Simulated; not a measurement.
Cost and result by functional for the adsorption energy of CO on the 1x1 (0001) surface of corundum (cut with top plane Al), one in a 1x1 cell, started at the site 'hollow Al-O-O-O over O at depth 2.3 Å #2', in the program (plane waves, PAW). Single points on the PBE structure, on one kind of machine; costs are rough ratios of the slab run's core time (references not counted) to the cheapest single point. r2SCAN's cost holds its higher cutoff (500 against 420 eV). Differences are taken against HSE06 for comparison alone: no measured value is at hand, so the table doesn't rank accuracy. HSE06 ran on a coarser k-mesh, which lowers its cost and may carry part of its shift.

Host crystal: corundum, with a band gap (PBE, scalar-relativistic without spin-orbit coupling).

Model: 22-atom slab, 6.7 Å thick at the start under the adsorbate (thin: gaps and levels are the slab's own), 6x6x1 mesh, Fermi-Dirac 0.01 eV, dipole correction, 9 atoms held, the rest relaxed; no symmetry held; no spin, no spin-orbit, no U, no dispersion correction. At the end it is bonded to Al. In PBE it is, or lies within 0.03 eV of, the lowest of the starts that converged. These notes are the PBE run's. Adsorption energies are against CO(g). A negative adsorption energy means that the adsorbate is more stable on the surface than in its reference.

| functional | relative cost | adsorption energy (eV) | less HSE06 (eV) |
|---|---|---|---|
| RPBE | 1 | -0.29 | 0.10 |
| r2SCAN | 2 | -0.51 | -0.12 |
| HSE06 | 10 | -0.39 | 0.00 |
| PBE (the relaxed run's value) | – | -0.43 | -0.05 |

The values span 0.23 eV, while the single points' costs differ by a factor of roughly 10. Differences are of unrounded values.

The program is a first-principles code.
